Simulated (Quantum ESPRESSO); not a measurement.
**Short convergence ladders for Ge (R-3m, 2 atoms in the cell)**

```xyz
2
Lattice="0.0000 2.8431 2.8431 2.8431 0.0000 2.8431 2.8431 2.8431 0.0000" Properties=species:S:1:pos:R:3 pbc="T T T"
Ge     0.0289     0.0289     0.0289
Ge     1.4216     1.4216     1.4216
```

Base method: PBE, PSlibrary ultrasoft (PBE) pseudopotentials (plane waves; Quantum ESPRESSO).

Base settings: ecutwfc = 30 Ry; ecutrho = 180 Ry; occupations = smearing; smearing = fd; degauss = 0.000734986 Ry; potentials = {Ge: Ge.pbe-n-rrkjus_psl.1.0.0.UPF}; K_POINTS = automatic 8 8 8 0 0 0; conv_thr = 1e-10 Ry; mixing_beta = 0.5.

The count of work is k-points × plane waves × bands × iterations; it is no time. Core times come from one kind of shared machine, to one figure; runs under 30 s give none.

**The width of Fermi-Dirac smearing**

In this ladder: K_POINTS = automatic 13 13 13 0 0 0.

Narrow widths need finer meshes than wide ones, so the last steps can hold mesh noise.

Only quantities that move along the ladder and can be compared are tabulated; pressure and forces are left out.

```tsv
degauss	free energy less the last step's (meV/atom)	energy extrapolated to zero width less the last step's (meV/atom)
0.073499 Ry	-465.89	155.60
0.036749 Ry	-60.67	35.62
0.02205 Ry	-11.10	7.29
0.0147 Ry	-2.70	1.52
0.0073499 Ry	0.00	0.00
```

Widest degauss that holds the free energy within 5 meV/atom: not settled: the last two steps still differ by 2.7 meV/atom, over half the tolerance, so the ladder does not show it.

Widest degauss that holds the energy extrapolated to zero width within 2 meV/atom: not settled: the last two steps still differ by 1.5 meV/atom, over half the tolerance, so the ladder does not show it.

**The width of Methfessel-Paxton smearing**

In this ladder: smearing = mp; K_POINTS = automatic 13 13 13 0 0 0.

Narrow widths need finer meshes than wide ones, so the last steps can hold mesh noise.

Only quantities that move along the ladder and can be compared are tabulated; pressure and forces are left out.

```csv
degauss,free energy less the last step's (meV/atom)
0.036749 Ry,1.01
0.02205 Ry,0.04
0.0147 Ry,0.00
0.0073499 Ry,0.02
0.0036749 Ry,0.00
```

Widest degauss that holds the free energy within 0.5 meV/atom of the last step, with all finer ones: 0.02205 Ry; the step before is off by 1.0 meV/atom.

**The mesh under tetrahedron occupations**

In this ladder: occupations = tetrahedra_opt; smearing = default; degauss = default.

Only quantities that move along the ladder and can be compared are tabulated.

| K_POINTS | free energy less the last step's (meV/atom) | pressure (GPa) | largest difference of a force vector from the last step's (eV/Å) | count of work / last | core time / last (rough) |
|---|---|---|---|---|---|
| automatic 4 4 4 0 0 0 | 130.81 | 3.93 | 0.048 | 0.0097 | – |
| automatic 5 5 5 0 0 0 | 51.56 | 3.26 | 0.023 | 0.016 | – |
| automatic 6 6 6 0 0 0 | 22.72 | 3.04 | 0.013 | 0.027 | – |
| automatic 8 8 8 0 0 0 | 5.65 | 2.94 | 0.005 | 0.056 | – |
| automatic 10 10 10 0 0 0 | 1.75 | 2.92 | 0.002 | 0.10 | – |
| automatic 12 12 12 0 0 0 | 0.62 | 2.92 | 0.001 | 0.16 | – |
| automatic 15 15 15 0 0 0 | 0.16 | 2.92 | 0.000 | 0.30 | 0.3 |
| automatic 19 19 19 0 0 0 | 0.03 | 2.92 | 0.000 | 0.58 | 0.4 |
| automatic 23 23 23 0 0 0 | 0.00 | 2.92 | 0.000 | 1.0 | 1 |

Coarsest K_POINTS that holds the forces within 0.02 eV/Å of the last step, with all finer ones: automatic 6 6 6 0 0 0, at 0.027 of the last step's count of work; the step before is off by 0.023 eV/Å.

Coarsest K_POINTS that holds the free energy within 5 meV/atom of the last step, with all finer ones: automatic 10 10 10 0 0 0, at 0.10 of the last step's count of work; the step before is off by 5.7 meV/atom.

Coarsest K_POINTS that holds the pressure within 0.05 GPa of the last step, with all finer ones: automatic 8 8 8 0 0 0, at 0.056 of the last step's count of work; the step before is off by 0.12 GPa.

On the base run: the starting cell has typed, rounded lattice constants, without a prior relaxation at this level. Its lattice was rescaled by up to half a per cent. One atom was moved a little off its site on purpose.

Left out of this page: 3 runs of the series outside the window shown, repeating another row's setting, or not comparable; 1 run of the series unsound by tests on forces, stress, charge or solver warnings.
